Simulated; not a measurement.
## Effective masses and thermopower of ZnSe under load (space group Imm2)

Data:

```yaml
crystal:
  lattice:
    - [-0.03422, 2.78291, 2.85690]
    - [2.78291, -0.03422, 2.85690]
    - [2.74869, 2.74869, 0.00000]
  atoms:
    - { symbol: Zn, position: [0.00220, 0.00220, 0.99780] }
    - { symbol: Se, position: [0.74780, 0.74780, 0.75220] }
```

Method: PBEsol with spin-orbit coupling, rigid bands (plane waves, PAW). Condition of this run: uniaxial stress along [110] of 2 GPa (compression positive) (the target of the relaxation). Geometry: cell and atoms relaxed with PBEsol, then loaded as said.

```
Property                                                                                                                                                              Value
---------------------------------------------------------------------------------------------------------------------------------------  ----------------------------------
band gap                                                                                                                                                            1.07 eV
electron conductivity mass (300 K, dilute)                                                                                               0.101 (x), 0.101 (y), 0.103 (z) mₑ
hole conductivity mass (300 K, dilute)                                                                                                      0.34 (x), 0.34 (y), 0.69 (z) mₑ
effective density of states N_c (300 K)                                                                                                                         7.8e17 cm⁻³
effective density of states N_v (300 K)                                                                                                                         8.5e18 cm⁻³
density-of-states mass, electrons                                                                                                                                  0.099 mₑ
density-of-states mass, holes                                                                                                                                       0.49 mₑ
Seebeck coefficient, n-type 1e19 cm⁻³, 300 K                                                                                                                       -65 μV/K
Seebeck coefficient, p-type 1e19 cm⁻³, 300 K                                                                                                                       240 μV/K
best p-type power factor at 300 K for τ = 10 fs (best axis; densities from 1e16 to 1e21 cm⁻³ tried, whether or not they can be reached)         7.0 μW/(cm·K²) at 3e20 cm⁻³
```

Rigid bands; masses and Seebeck coefficients take one relaxation time τ for all states and one kind of carrier; polarons and phonon drag are left out. The masses along x and y come from the diagonal of the conductivity tensor, and these cube axes aren't its principal axes under this load. For holes the xy element is nearly as large as xx, so they are much lighter along the stress axis [110] than along [1-10], though x and y look alike.
